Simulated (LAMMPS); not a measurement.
Simulation of a free wire of C (diamond structure), 20 Å across, axis along [110] of the conventional cell, 1240 atoms, heated at 6.0e+12 K/s.

Computed with classical MD, pair style gw, file SiC.gw (LAMMPS).

### Question
What does the simulation give for the first temperature step at which 5 % of the atoms have moved over 2 Å, the largest step of potential energy beyond the harmonic rise, the melting temperature on heating?

### Answer
first temperature step at which 5 % of the atoms have moved over 2 Å: 2280 K; largest step of potential energy beyond the harmonic rise: 0.17 eV/atom; melting temperature on heating: about 2340 K (steps of 120 K).

Caution: the potential SiC.gw is made for SiC, not for the elements. Caution: at ambient pressure real C sublimes or decomposes before or as it melts, so this liquid is the model's. Caution: in nature this polymorph isn't the stable one over the whole range of temperature at this pressure, and short runs keep a crystal in its starting form.
